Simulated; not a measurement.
Adsorption energy and surface dipole of H on the unreconstructed (0001) surface of MoP (top plane P), one in a 2x2 cell, started at the site 'over Mo at depth 1.6 Å', worked from the runs' numbers; total energies count from the potentials' own zero.

Computed with RPBE, at the PBE geometry (plane waves to 420 eV, PAW).

Set-up: 29 atoms, 9.6 Å thick at the start under the adsorbate (thin: gaps and levels are the slab's own); mesh 5x5x1; 0.1 eV smearing; dipole correction on; single point; on the structure that PBE left; no spin, no spin-orbit, no U, no dispersion correction.

```json
[
 {"quantity": "slab with the adsorbate", "value": "-71725.624 eV"},
 {"quantity": "clean slab, same cell and mesh", "value": "-71709.846 eV"},
 {"quantity": "reference, ½ H2(g)", "value": "-16.036 eV"},
 {"quantity": "area of the cell", "value": "36.42 Å²"},
 {"quantity": "shift of the top vacuum level on adsorption", "value": "0.230 eV"}
]
```

Problem. What is the adsorption energy against this reference?

Solution. E(slab + adsorbate) − E(slab) − E(reference) = 0.26 eV, so the adsorbate is less stable at this site than in the reference (symmetry held H on the threefold axis over Mo, and other sites may bind it more strongly), at a coverage of 2.75 a nm².

Problem. What dipole does the adsorbate add along the outward normal (Helmholtz relation, ε₀ = 0.005526 e/(V·Å))?

Solution. p = −ε₀·A·ΔV = -0.046 e·Å = -0.22 D; its negative end points to the vacuum, which raises the vacuum level.
